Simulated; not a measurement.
# Effect of x(Al) = 0.75, 8 atoms, P-4m2 on GaAs

The reference is GaAs in the zinc blende structure (space group F-43m, No. 216; a = 5.746 Å).

The other end (x = 1) is AlAs in the zinc blende structure (space group F-43m, No. 216): 23.49 Å³/atom, gap 1.50 eV (indirect, Γ to X).

Now apply this change: Al replaces 75.0 % of the Ga, ordered in a cell of 8 atoms (starting symmetry P-4m2) and fully relaxed.

The values are results of PBE (plane waves to 420 eV, PAW, scalar-relativistic without spin-orbit coupling), earlier PAW set, not measurements. Γ-centred 8×8×3 mesh, Fermi–Dirac width 0.05 eV, for the changed cell.

```json
[
 {"quantity": "shortest interatomic distance", "base": "2.488 Å", "changed": "2.478 Å", "shift": "-0.010 Å"},
 {"quantity": "band gap", "base": "0.16 eV", "changed": "1.27 eV", "shift": "+1.11 eV"},
 {"quantity": "gap character (in this cell's own zone, which can be folded)", "base": "direct at Γ", "changed": "direct at Γ", "shift": "–"},
 {"quantity": "electron mass", "base": "–", "changed": "0.10 mₑ along c, 0.084 mₑ across (at Γ)", "shift": "–"},
 {"quantity": "valence-band top at Γ (three highest levels, from the VBM)", "base": "0.00, 0.00, 0.00 eV", "changed": "0.00, 0.00, -0.02 eV", "shift": "–"},
 {"quantity": "mixing energy", "base": "–", "changed": "+2 meV/atom", "shift": "–"},
 {"quantity": "deviation of the volume from the linear (Vegard-type) interpolation", "base": "–", "changed": "0.0 %", "shift": "–"},
 {"quantity": "bowing parameter b of this ordering, from Eg = [1−x] Eg[0] + x Eg[1] − b x [1−x]", "base": "–", "changed": "-0.5 eV", "shift": "–"},
 {"quantity": "mean first-shell distances", "base": "–", "changed": "Ga–As 2.488 Å (end compound 2.488 Å), Al–As 2.480 Å (end compound 2.480 Å)", "shift": "–"}
]
```

Final structure:

```
CELL_PARAMETERS angstrom
      4.05452     0.00000     0.00000
      0.00000     4.05452     0.00000
      0.00000     0.00000    11.46010
ATOMIC_POSITIONS crystal
  As 0.50000 0.00000 0.37513
  As 0.00000 0.50000 0.12593
  As 0.50000 0.00000 0.87407
  As 0.00000 0.50000 0.62487
  Al 0.00000 0.00000 0.74971
  Al 0.50000 0.50000 0.50000
  Al 0.00000 0.00000 0.25029
  Ga 0.50000 0.50000 0.00000
```

Cost of the whole job for the changed cell (relaxation, final SCF and bands): about 6 core-minutes (a rough figure).

Each cell is one ordered arrangement of few atoms, which overstates ordering effects compared with a random alloy. The bowing parameter joins the direct gap of GaAs to the indirect gap of AlAs, so its value and sign don't describe the bowing of the direct gap at Γ. Masses are band curvatures over ±0.01 Å⁻¹ around the edge. Stability against distortions was not tested. A zero or small gap of GaAs can be the functional's error rather than a property of the material. k-point labels follow each cell's own Brillouin zone.

The program is a code for electronic structure.
